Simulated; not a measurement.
fcc Ce was calculated with LDA (plane waves, PAW).

Settings: plane-wave cutoff 520 eV, 18×18×18 k mesh, Fermi–Dirac smearing 0.05 eV, spin-polarised with parallel moments, scalar-relativistic PAW data made under PBE.

Cell (measured lattice):

```yaml
crystal:
  lattice:
    - [0.00000, 2.58000, 2.58000]
    - [2.58000, 0.00000, 2.58000]
    - [2.58000, 2.58000, 0.00000]
  atoms:
    - { symbol: Ce, position: [0.00000, 0.00000, 0.00000], spin: 1.0 }
```

Q: What does this level give for the magnetic moment per atom (the cell's total over its atoms)?

A: 
- magnetic moment per atom (the cell's total over its atoms): 0.58 μB

The run finds no gap.

Note: the magnetic order was assumed, not searched for or taken from measurement; the 4f shell is treated without U or exact exchange, so its levels and filling can be wrong; cell and atoms aren't relaxed at this level (pressure -9.3 GPa).

Spins in the cell block are starting values.

Moments are spin moments.

Spin–orbit coupling is not included.

Static lattice: no zero-point or thermal effects.

The result took about 21 core-seconds (a rough figure).
